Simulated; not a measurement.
Point defect C on the S site + 1 H in monolayer 1H WS2

Method: PBE, PAW (plane waves to 420 eV). Set-up: 48-site cell; 3×3×1 Γ-centred k-points; start: the S site; H antibonding at the dopant; no spin–orbit coupling; finite-size errors of tenths of an eV.

Neighbours after relaxation, in Å: of the C atom: H 1.09, W 2.13, W 2.13, W 2.13, S 2.78; of the H atom: C 1.09, W 2.87, W 2.87, W 2.87.

The name describes the start; the neighbours show where the atoms ended.

```
charge  moment (μB)  largest move off a lattice site (Å)
------  -----------  -----------------------------------
0†         quenched                                 0.48
```

† Not settled in this cell, so no level is given: charge 0: a level filled in part.

Starting moments that weren't kept: charge 0 began with 1 μB and ended with 0.0.

No other site or start that was run ended lower by more than 0.1 eV.
